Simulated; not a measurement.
# Thickness series in Tm

The parent structure is Tm in the hcp (Mg type) structure (space group P6_3/mmc, No. 194; a = 3.668 Å, c = 5.969 Å; ferromagnetic). Axes: x lies along a and z along c of the hexagonal cell.

Free-standing slabs (1 atom(s) a layer) normal to the z axis with 15 Å of vacuum; in-plane cell held at bulk.

Level of theory: PBE, PAW, cutoff 420 eV, no spin-orbit coupling.

Notes on the quantities. excess energy per area of both faces: slab less bulk energy over the cell's area: twice a surface energy; uncertain by up to 0.08 J/m²; layer's space group: with vacuum.

| change | largest site moment | excess energy per area of both faces | layer's space group | thickness between the outermost nuclei |
|---|---|---|---|---|
| base | 1.18 μB | – | – | – |
| 1 layer | 1.08 μB | – | P6/mmm (No. 191) | – |
| 2 layers | 1.11 μB | 1.24 J/m² | P-3m1 (No. 164) | 2.85 Å |
| 3 layers | 1.11 μB | 1.27 J/m² | P-6m2 (No. 187) | 5.81 Å |
| 4 layers | 1.12 μB | 1.27 J/m² | P-3m1 (No. 164) | 8.80 Å |
| 5 layers | 1.13 μB | 1.3 J/m² | P-6m2 (No. 187) | 11.78 Å |
| 6 layers | 1.14 μB | 1.3 J/m² | P-3m1 (No. 164) | 14.76 Å |

Other magnetic orders, which the real material may have, were not ruled out. Open 4f shells without U are poorly described, and the f state was not checked. The excess energy carries the mismatch between the slab's and the bulk's meshes. Whether these cells are dynamically stable was not tested.
